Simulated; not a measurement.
System: Be5Au (F-43m, No. 216). Method: PBE (plane waves, PAW).

Run with plane-wave cutoff 500 eV, scalar-relativistic PAW data made under PBE.

Computed at the level's own relaxed cell.

**Question.** Give the computed volume per atom and lattice parameter a.

**Answer.** 
volume per atom: 9.52 Å³/atom
lattice parameter a: 6.113 Å

Spin–orbit coupling is not included; it can shift volumes and moduli of such heavy elements.

Computed values are for the static lattice.
